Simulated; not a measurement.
**ZnF2: response to strain**

Base system: ZnF2 in the rutile structure (space group P4_2/mnm, No. 136; a = 4.7173 Å, c = 3.1285 Å). Axes: x, y, z lie along a, b, c of the conventional cell.

Strains are applied to the cell and any free atomic positions relax.

Computed with PBEsol/PAW, spin-orbit coupling left out.

Notes on the quantities. energy relative to the base: free energy F.

| uniaxial strain ε_zz (%) | energy relative to the base (meV/atom) |
|---|---|
| 0 | 0.0 |
| 0.6 | 0.3 |
| 1.2 | 1.0 |
| 1.8 | 2.2 |
| 2.4 | ? |
| 3 | 6.1 |

### Question
Fit ΔE = Aε² + Bε³ (ε in %) to the rows shown and predict the withheld row.

### Answer
Least squares on the printed values gives A = 0.695 and B = -0.0058 meV/atom (largest residual 0.1 meV/atom); this predicts 3.9 meV/atom, and the run gives 4.0 meV/atom, in agreement.

Whether these cells are dynamically stable was not tested.
